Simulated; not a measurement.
Given:

End structure of the (100) surface of silicon, 2 pairs of surface atoms bonded, Ge on one of 4 atoms of the third shell, H on every dangling bond (bottom of the slab: built like the top, H on every dangling bond, free):

```
CELL_PARAMETERS angstrom
      7.73575     0.00000     0.00000
      0.00000     7.73575     0.00000
      0.00000     0.00000    31.50000
ATOMIC_POSITIONS crystal
  Si 0.00000 0.09391 0.30927
  Si 0.00000 0.40609 0.30927
  Si 0.50000 0.09388 0.30930
  Si 0.50000 0.40612 0.30930
  Si 0.24994 0.48693 0.34788
  Si 0.24994 0.01307 0.34788
  Si 0.75006 0.48693 0.34788
  Si 0.75006 0.01307 0.34788
  Si 0.25001 0.25000 0.39506
  Si 0.25007 0.75000 0.38800
  Si 0.74999 0.25000 0.39506
  Si 0.74993 0.75000 0.38800
  Si 0.50000 0.75000 0.43283
  Si 0.50000 0.25000 0.43690
  Si 0.00000 0.75000 0.43286
  Si 0.00000 0.25000 0.43688
  Si 0.50000 0.50000 0.47829
  Si 0.50000 0.00000 0.47829
  Si 0.00000 0.50000 0.47829
  Si 0.00000 0.00000 0.47829
  Si 0.75000 0.00000 0.52171
  Si 0.75000 0.50000 0.52171
  Si 0.25000 0.00000 0.52171
  Si 0.25000 0.50000 0.52171
  Si 0.75033 0.75000 0.56745
  Si 0.74649 0.25000 0.56275
  Si 0.24967 0.75000 0.56745
  Si 0.25351 0.25000 0.56275
  Ge 0.00000 0.25000 0.60528
  Si 0.00000 0.75000 0.61269
  Si 0.50000 0.25000 0.60534
  Si 0.50000 0.75000 0.61226
  Si 0.00000 0.01006 0.65376
  Si 0.00000 0.48994 0.65376
  Si 0.50000 0.01299 0.65250
  Si 0.50000 0.48701 0.65250
  Si 0.25083 0.40638 0.69154
  Si 0.25083 0.09362 0.69154
  Si 0.74917 0.40638 0.69154
  Si 0.74917 0.09362 0.69154
  H  0.00000 0.02536 0.26461
  H  0.00000 0.47464 0.26461
  H  0.50000 0.02545 0.26463
  H  0.50000 0.47455 0.26463
  H  0.25427 0.47392 0.73630
  H  0.25427 0.02608 0.73630
  H  0.74573 0.47392 0.73630
  H  0.74573 0.02608 0.73630
```

Slab: 48 atoms, 15.2 Å thick at the start with caps and adatoms; k 4x4x1, smearing 0.025 eV, dipole-corrected; 8 atoms held, the rest relaxed; symmetry of the start imposed; no spin, no spin-orbit, no U. In PBE it lies 0.02 eV a 1x1 cell over the lowest computed structure of the same composition (2 pairs of surface atoms bonded, Ge on one of 4 atoms under the surface, H on every dangling bond).

Give the highest filled level below the top vacuum level at the level PBE.

4.94 eV

What gap of the slab on its k-mesh does PBE give?

1.02 eV
